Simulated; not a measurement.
The reference is Mg in the hcp (Mg type) structure (space group P6_3/mmc, No. 194; a = 3.186 Å, c = 5.223 Å).

(Cell as relaxed with PBE on a 17×17×9 k-mesh. Its a and c still shift by several pm with the mesh, in opposite directions, while the volume hardly moves.)

Levels (PAW, earlier PAW set): PBE (420 eV, without spin-orbit coupling); r2SCAN (500 eV, no spin-orbit coupling).

Each level relaxes its own structure.

| quantity | PBE | r2SCAN |
|---|---|---|
| volume per atom | 22.96 Å³ | … |
| band gap | zero | … |

Given the PBE results, estimate those of r2SCAN.


- volume per atom, r2SCAN: 22.63 Å³
- band gap, r2SCAN: zero

PBE's volume per atom lies 0.336 Å³ above r2SCAN's (1.5 %); the two agree on the band gap. Neither level is exact; r2SCAN is the comparison here, not a measurement.

No phonon test of stability was made.
